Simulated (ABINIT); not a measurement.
# Several settings converged on FeAl (P4mm, 2 atoms in the cell)

```xyz
2
Lattice="2.9187 0.0000 0.0000 0.0000 2.9187 0.0000 0.0000 0.0000 2.9187" Properties=species:S:1:pos:R:3 pbc="T T T"
Al     1.4594     1.4594     1.5094
Fe     0.0000     0.0000     0.0000
```

Base method: LDA (PW92), norm-conserving pseudopotentials (PseudoDojo nc-sr-04 LDA standard) (plane waves; ABINIT).

Base settings: pseudos = [Al.upf, Fe.upf]; ecut = 1225 eV; occopt = 3; tsmear = 0.00367493 Ha; ngkpt = 5 5 5; nshiftk = 1; shiftk = 0 0 0; potentials = PseudoDojo nc-sr-04 LDA standard; nband = 15; kptopt = 1.

The count of work is k-points × plane waves × bands × iterations; it is no time. Core times come from one kind of shared machine, to one figure; runs under 30 s give none.

**The k-point mesh at a smearing width of 0.05 eV**

In this ladder: tsmear = 0.00183747 Ha.

The second cell is the first with its lattice scaled by 0.98.

Only quantities that move along the ladder and can be compared are tabulated.

```tsv
ngkpt	free energy less the last step's (meV/atom)	energy of the compressed cell less the first (meV/atom)	pressure (GPa)	count of work / last	core time / last (rough)
4 4 4	-47.06	-71.56	-19.71	0.068	–
6 6 6	-3.81	-67.18	-18.82	0.15	–
8 8 8	8.82	-65.76	-18.54	0.28	0.3
10 10 10	0.73	-66.64	-18.72	0.47	0.5
15 15 15	0.00	-66.75	-18.74	1.0	1
```

Coarsest ngkpt that holds the free energy within 5 meV/atom of the last step, with all finer ones: 10 10 10; the step before is off by 8.8 meV/atom.

Coarsest ngkpt that holds the pressure within 0.05 GPa of the last step, with all finer ones: 10 10 10; the step before is off by 0.20 GPa.

Coarsest ngkpt that holds the energy of the compressed cell less the first within 2 meV/atom of the last step, with all finer ones: 6 6 6, at 0.15 of the last step's count of work; the step before is off by 4.8 meV/atom.

The energy difference between the two cells stays within 1 meV/atom of the last step's from 6 6 6 on, the total only from 10 10 10 on: much of the error is common to both cells and cancels.

**The width of Methfessel-Paxton smearing**

In this ladder: occopt = 6; ngkpt = 8 8 8.

Narrow widths need finer meshes than wide ones, so the last steps can hold mesh noise.

Only quantities that move along the ladder and can be compared are tabulated; pressure and forces are left out, as mesh noise rules them at narrow widths.

| tsmear | free energy less the last step's (meV/atom) |
|---|---|
| 0.0367493 Ha | -23.71 |
| 0.0183747 Ha | -8.29 |
| 0.0110248 Ha | -2.47 |
| 0.00367493 Ha | 0.00 |

These rows don't settle which width is narrow enough: in the ladder above (Fermi-Dirac, 0.05 eV), the 8 8 8 mesh alone puts the free energy off by 8.8 meV/atom, as much as the differences between the three narrower widths here.

On the base run: the starting cell has typed, rounded lattice constants, without a prior relaxation at this level. Its lattice was rescaled by up to half a per cent. One atom was moved a little off its site on purpose. Spin polarisation is off, so any magnetic order of the iron atoms is left out. In the base run, with a pressure of about -18 GPa the cell is away from its equilibrium volume at this level. Without a gap this mesh is coarse (it stands for a supercell whose shortest vector is 15 Å).

Left out of this page: 2 runs of the series outside the window shown, repeating another row's setting, or not comparable.
